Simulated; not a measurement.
**Worked sum: energy of the reaction between neutral defects in BP (zinc blende, F-43m)**

Consider the energy of the reaction between neutral defects in BP (zinc blende, F-43m). Reaction: 63 BP (zinc blende) → cell A + cell B. A negative value means that the right-hand side lies lower.

A: a supercell of 64 sites of BP (zinc blende, F-43m) with one empty P site amid 4 B; an odd number of electrons; spin state with PBE: net moment 0.9 μB a cell.

B: a supercell of 64 sites of BP (zinc blende, F-43m) with one empty B site amid 4 P; an odd number of electrons; spin state with PBE: no moments. With an odd number of electrons this means partly filled levels shared equally by both spins, as in a metal; a truly isolated neutral vacancy would keep an unpaired electron, so the energy holds for this cell and spin state.

Method: PAW, neutral cells at 0 K with nuclei at rest, on structures from PBE. The program runs with its PAW set soft_1. Other levels take these structures. The lattices are those relaxed with PBE, so at other levels the solids can be strained, which adds to the spread. Larger cells are relaxed from a start prepared with the learned potential CHGNet, on a coarser mesh till forces fall under 0.03 eV/Å, which some starts already meet. A dispersion term (D3(BJ), or D4 for r2SCAN) was computed beside these levels and is taken off wherever the name lacks it. Space groups of crystals are read within 0.01 Å. Spin states are those reached from the starting moments, not proven ground states.

Total energies of the cells in eV, at zero smearing width. They compare only within one column; the weights balance every element.

| cell | atoms | weight | PBE | RPBE |
|---|---|---|---|---|
| A: BP:V_P | 63 | +1 | -28436.96743 | -28571.68374 |
| B: BP:V_B | 63 | +1 | -29038.40306 | -29175.13245 |
| BP (zinc blende) | 64 | −63/32 | -29198.34354 | -29336.13788 |

PBE: (-28436.96743) + (-29038.40306) − 63/32 × (-29198.34354) = 8.868 eV.

RPBE: (-28571.68374) + (-29175.13245) − 63/32 × (-29336.13788) = 8.705 eV.

What follows from the PBE value: Per mole of the reaction as written, 8.868 eV × 96.485 = 855.6 kJ.
